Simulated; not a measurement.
Consider a (110) superlattice of 4 layers of BeTe and 2 of MgSe (both in the zinc blende type), in-plane lattice that of MgSe; the cell holds Be4Te4Mg2Se2 (MgSe held in this type, which need not be the stable form).

Calculation: PBE (plane waves to 420 eV, PAW). Scalar-relativistic, without spin–orbit coupling; with elements this heavy it can move edges by tenths of an eV. Its k-point mesh 6×4×2, Fermi–Dirac width 0.01 eV.

Task: Predict its period and gap.

Result: 
```
Item                                                                                     Value
-----------------------------------------------------------------------  ---------------------
period                                                                                 12.02 Å
in-plane lattice vector                                                                4.239 Å
strain of bulk BeTe held on this lattice, in plane and along the normal  +5.85 %, then -2.02 %
PBE gap of the superlattice over the mesh and listed points off it                     2.34 eV
```
